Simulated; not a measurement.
InP in the zinc blende type, held in plane at the (001) lattices named and relaxed along the normal at PBE; tensile side. Strains are counted from the cubic cell with the volume of relaxed InP, so they differ slightly from the percentages in the row names. Left out are strains over 5 %, unequal in-plane strains and gaps under 0.1 eV.

Values marked by level come from PBE (plane waves to 420 eV, PAW); HSE06 (plane waves to 420 eV, PAW). Geometries and values that name no level are of the first. Scalar-relativistic, without spin–orbit coupling; PBE gaps are too small against experiment. HSE06 ran on meshes of its own (5×5×4); its edges and gaps are taken over the mesh and over extra points off it, mostly where PBE has its edges.

```tsv
in-plane lattice of	in-plane strain (%)	HSE06 gap (eV)
InAs -3 %	0.7800	1.09
InP +1 %	1.030	1.06
InP +3 %	3.030	withheld
InAs	3.900	0.72
GaSb	4.410	0.66
```

Question: Fit y = a + b x to the rows shown by least squares, with x the second column and y the third, and predict the withheld row.

Answer: The fit gives a = 1.182 and b = -0.118, with a root-mean-square miss below 0.001 on the rows shown. At x = 3.030 it predicts 0.82; the run gives 0.82, a miss of 0.00.
